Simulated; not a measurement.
Consider the following.

Host crystal: monoclinic ZrO2, with a band gap (PBE, scalar-relativistic without spin-orbit coupling).

End structure of a O vacancy (surface) in a 2x1 cell of the 1x1 (100) surface of monoclinic ZrO2 (cut with top plane 2 O):

```xyz
47
Lattice="10.4835 0.0000 0.0000 0.0000 5.3788 0.0000 0.0000 0.0000 29.0000" Properties=species:S:1:pos:R:3 pbc="T T T"
O      1.0287     4.6930     9.7952
O      6.2704     4.6930     9.7952
O      1.5922     2.0036     9.7952
O      6.8340     2.0036     9.7952
Zr     0.3894     0.8815    10.8567
Zr     5.6264     0.8831    10.8596
Zr     2.2394     3.5731    10.8570
Zr     7.4770     3.5731    10.8542
O      3.8828     4.8517    11.6220
O      9.1292     4.8474    11.6099
O      3.9758     2.1644    11.6298
O      9.2284     2.1608    11.6079
O      1.2822     2.3477    12.3115
O      6.5137     2.3551    12.3092
O      1.3506     5.0357    12.3116
O      6.5931     5.0352    12.3043
Zr     2.9114     0.9357    13.0866
Zr     8.1476     0.9275    13.0624
Zr     4.9554     3.6273    13.0965
Zr    10.2072     3.6156    13.0707
O      3.5301     2.6700    14.1791
O      8.7465     2.6846    14.1251
O      4.3867     5.4074    14.1278
O      9.6032     5.3713    14.1309
O      0.8545     3.5879    14.8709
O      6.1133     3.6307    14.9012
O      1.7446     0.9138    14.8829
O      6.9933     0.9314    14.8265
Zr     0.2589    -0.0459    15.8971
Zr     5.5230     0.0310    15.9303
Zr     2.3337     2.6458    15.9437
Zr     7.5942     2.6676    15.8830
O      3.8762     4.0859    16.5513
O      9.1006     3.9515    16.6909
O      3.9437     1.3017    16.8629
O      9.2103     1.2577    16.7000
O      1.2722     1.3984    17.4735
O      6.5058     1.4609    17.3409
O      1.2770     4.0778    17.4003
O      6.5608     4.1442    17.4711
Zr     2.8729    -0.1141    18.0369
Zr     8.2331     0.0272    18.1499
Zr     4.8955     2.8502    17.9860
Zr    10.0600     2.6970    18.1547
O      8.8752     1.5704    19.2364
O      3.9869     4.1538    19.2236
O      9.4157     4.2618    19.2154
```

Set-up: 47 atoms, 9.4 Å thick at the start (thin: gaps and levels are the slab's own); mesh 2x3x1; 0.01 eV smearing; dipole correction on; single point; no symmetry held, on the structure that PBE left; spin-polarised from one start with parallel moments (other orders not tried), no spin-orbit, no U. The total moment fell to zero, but the state is not non-magnetic: opposed spins remain, with an absolute magnetisation of 1.58 μB a cell. The program's check for a lower electronic state was not made.

Problem. Give the formation energy against ½ O2(g) at the same level at the level HSE06, at the PBE geometry, run with an electronic-structure code.

Solution. 6.29 eV

Problem. What change of the step from the bottom to the top vacuum level, against the clean slab does HSE06, at the PBE geometry, give?

Solution. -0.18 eV
